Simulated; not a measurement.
Total g(r) from a molecular-dynamics run [in the run: under uneven stress (diagonal components 1.0 GPa apart); Γ point only, which a denser mesh shifts by -0.2 GPa in pressure and 0.04 eV/Å in forces]. All values below come from PBE (plane waves, PAW).

(r (Å), g(r)): (1.02, 0.00); (1.14, 0.00); (1.26, 0.00); (1.38, 0.00); (1.50, 0.00); (1.62, 0.00); (1.74, 0.39); (1.86, 1.84); (1.98, 2.53); (2.10, 1.79); (2.22, 0.89); (2.34, 0.45); (2.46, 0.26); (2.58, 0.23); (2.70, 0.29); (2.82, 0.47); (2.94, 0.79); (3.06, 1.12); (3.18, 1.48); (3.30, 1.74); (3.42, 1.73); (3.54, 1.45); (3.66, 1.26); (3.78, 1.06); (3.90, 1.01); (4.02, 0.97); (4.14, 0.98); (4.26, 0.96); (4.38, 0.93); (4.50, 0.88); (4.62, 0.87); (4.74, 0.84); (4.86, 0.84); (4.98, 0.86)

Question: Which system gave this curve?
(A) InP (zinc blende), crystal, 680 K
(B) ZnO (wurtzite), crystal, 1666 K
(C) ZrO2 (fluorite type; a high-temperature form), crystal, 1914 K
(D) Pt (fcc), crystal, 281 K, 1.7 GPa

Answer: B, ZnO (wurtzite), crystal, 1666 K
